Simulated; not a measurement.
## (Al,Si)(P,Si): Al3P3Si2

A 16-atom cell of (Al,Si)(P,Si) started in the zinc blende structure, site fractions Al 0.750, Si 0.250, P 0.750, Si 0.250, short-range order -0.11 among the nearest mixed sites (0 is random, a negative value favours unlike neighbours), space group Imm2 at the end, an ordered arrangement that its symmetry holds.

The mixing enthalpy is taken against the end members in the zinc blende type, relaxed in the same cell and mesh.

Levels used, each named beside its values: PBE (plane waves to 420 eV, PAW); HSE06 (plane waves to 420 eV, PAW). Geometries and values that name no level are of the first. No spin–orbit coupling; PBE gaps are too small against experiment. Its k-point mesh 4×4×4, Fermi–Dirac width 0.01 eV. HSE06 ran on meshes of its own (3×3×3); its edges and gaps are taken over the mesh and over extra points off it, mostly where PBE has its edges.

volume per atom: 21.05 Å³
Al–P bonds (within 1.22 times the sum of covalent radii): 2.407 Å on average, from 2.351 to 2.468 (18)
P–Si bonds (within 1.22 times the sum of covalent radii): 2.377 Å on average, from 2.332 to 2.401 (6)
Al–Si bonds (within 1.22 times the sum of covalent radii): 2.390 Å on average, from 2.382 to 2.395 (6)
Si–Si bonds (within 1.22 times the sum of covalent radii): 2.310 Å on average, from 2.310 to 2.310 (2)
mixing enthalpy per site of the first mixed sublattice: 351 meV
departure of the mean lattice parameter from Vegard's line: +0.4 %
PBE gap over the mesh and listed points off it: 0.12 eV
HSE06 gap (3×3×3 mesh): 0.34 eV

```xyz
16
Lattice="0.0061 5.5217 5.5238 5.5217 0.0061 5.5238 5.5278 5.5278 0.0000" Properties=species:S:1:pos:R:3 pbc="T T T"
Si     0.0000     0.0000    -0.0259
Si     2.7639     2.7639    -0.0962
Al     2.7769    -0.0613     2.7645
Al     5.5891     2.7509     2.7645
Al    -0.0613     2.7769     2.7645
Al     2.7509     5.5891     2.7645
Al     2.7639     2.7639     5.5853
Al     5.5278     5.5278     5.5646
P      1.4011     1.4011     1.3293
P      4.1267     4.1267     1.3293
P      4.1711     1.3567     4.1598
Si     6.9050     4.1505     4.1939
P      1.3567     4.1711     4.1598
Si     4.1505     6.9050     4.1939
P      4.1565     4.1565     6.8934
P      6.8991     6.8991     6.8934
```
